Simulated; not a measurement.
The reference is MgSe in the rock salt structure (space group Fm-3m, No. 225).

```xyz
2
Lattice="0.0000 2.6956 2.6956 2.6956 0.0000 2.6956 2.6956 2.6956 0.0000" Properties=species:S:1:pos:R:3 pbc="T T T"
Mg     0.0000     0.0000     0.0000
Se     2.6956     2.6956     2.6956
```

Cartesian axes are those of the cell as printed.

All numbers come from LDA, no spin-orbit coupling.

Base values:

```
Property                                     Value
-----------------------------  -------------------
Shortest interatomic distance              2.696 Å
Valence-band top at Γ          0.00, 0.00, 0.00 eV
```

One thing is altered: the cell is compressed by 3.00 % along z with no lateral relaxation; the atoms relax in the strained cell.

**Question.** Estimate the effect on the valence-band top at Γ.

**Answer.** The valence-band top at Γ (three highest levels, from the VBM) changes from 0.00, 0.00, 0.00 eV to 0.00, 0.00, -0.16 eV.

The levels and masses belong to the bands next to the band gap. No phonon test of stability was made.
